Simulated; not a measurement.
Starting geometry of a relaxation of a model of amorphous Si24Te36, as a machine-learned potential (CHGNet) and a short ab initio anneal left it, thermal displacements included (the thermostat lags, so the frame can be far hotter than the set 300 K). It is a model cell: composition and starting density were chosen by hand, and all elements were melted together.

```
CELL_PARAMETERS angstrom
     12.32941     0.00000     0.00000
      0.00000    12.32941     0.00000
      0.00000     0.00000    12.32941
ATOMIC_POSITIONS crystal
  Si 0.06126 0.68690 0.38622
  Si 0.46248 0.01015 0.93117
  Si 0.69337 0.52715 0.30275
  Si 0.25023 0.51069 0.20870
  Si 0.98889 0.27213 0.18169
  Si 0.38573 0.85307 0.03665
  Si 0.17967 0.55384 0.46877
  Si 0.28239 0.13922 0.59764
  Si 0.63744 0.75322 0.85183
  Si 0.76278 0.04571 0.34337
  Si 0.09740 0.02177 0.78774
  Si 0.23732 0.84137 0.32314
  Si 0.14665 0.72648 0.20329
  Si 0.69564 0.22542 0.79129
  Si 0.17127 0.39235 0.35833
  Si 0.72804 0.50410 0.76386
  Si 0.38374 0.73315 0.38527
  Si 0.80911 0.27067 0.11912
  Si 0.96737 0.67567 0.67430
  Si 0.21407 0.75017 0.03456
  Si 0.53393 0.30015 0.84009
  Si 0.84098 0.71064 0.52456
  Si 0.82636 0.21312 0.93835
  Si 0.42130 0.59443 0.26401
  Te 0.73192 0.72270 0.29038
  Te 0.37578 0.97657 0.52329
  Te 0.27711 0.60217 0.90517
  Te 0.25164 0.07718 0.91602
  Te 0.65659 0.17504 0.22088
  Te 0.86227 0.92843 0.23301
  Te 0.48537 0.20664 0.02029
  Te 0.82180 0.05885 0.52886
  Te 0.71603 0.84400 0.66322
  Te 0.00609 0.77253 0.05651
  Te 0.30118 0.21888 0.40128
  Te 0.59854 0.06238 0.71528
  Te 0.05590 0.88604 0.40160
  Te 0.67311 0.61829 0.60706
  Te 0.51253 0.41756 0.33120
  Te 0.07765 0.17283 0.64840
  Te 0.63607 0.90080 0.99387
  Te 0.24905 0.38886 0.04320
  Te 0.56735 0.84386 0.40168
  Te 0.34641 0.62644 0.56003
  Te 0.53363 0.51187 0.84552
  Te 0.79082 0.33368 0.64208
  Te 0.97040 0.29532 0.37772
  Te 0.99914 0.33750 0.89017
  Te 0.75306 0.48721 0.07729
  Te 0.07511 0.08514 0.11441
  Te 0.03050 0.46875 0.10991
  Te 0.07582 0.50208 0.64640
  Te 0.52509 0.70403 0.11416
  Te 0.41714 0.80767 0.81951
  Te 0.38312 0.31149 0.69146
  Te 0.90600 0.54307 0.39239
  Te 0.85529 0.63663 0.85691
  Te 0.12941 0.79908 0.74074
  Te 0.91588 0.00126 0.91640
  Te 0.30598 0.98496 0.20054
```

Computed with PBE, scalar-relativistic without spin-orbit coupling, PAW (unnamed code default set, large-core Te) (plane waves to 420 eV). Sampling: one k-point at (1/4, 1/4, 1/4); Fermi-Dirac width 0.05 eV; no spin polarisation. The cell may change its shape at fixed volume.

Bonds are counted up to Si-Si 2.60 Å, Si-Te 3.08 Å, Te-Te 3.31 Å.

### Question
What does the relaxation do?

### Answer
The energy falls by 163 meV/atom in 73 steps, and the largest force component goes from 1.77 to 0.029 eV/Å. The run converged. The cell, cubic at the start, distorts strongly at fixed volume: the diagonal components of its lattice matrix end at 13.27, 10.82 and 13.05 Å, so the energy gain comes from the change of shape and the atoms' moves together. Stress components of up to 1.5 GPa stay. Mean coordination at one set of cut-offs (metal atoms count anions alone where O, N, F or Cl are present): Si 4.04 to 4.17, Te 2.69 to 2.50.

### Question
Which 12 atoms move most, and how (Å, apart from the cell's own change and a common shift)?

### Answer

```tsv
atom	dx	dy	dz
Te25	-1.47	0.81	-0.36
Si18	0.51	-1.41	0.38
Te45	1.18	-0.76	0.40
Te37	1.16	0.81	0.14
Te38	0.41	-0.80	-1.06
Te56	-0.04	1.29	-0.46
Te50	0.87	0.99	0.32
Si20	0.33	0.79	-0.92
Te26	-0.14	0.00	1.24
Te46	0.46	-0.63	0.92
Te43	-0.76	0.65	0.66
Te32	-0.25	-1.08	-0.17
```
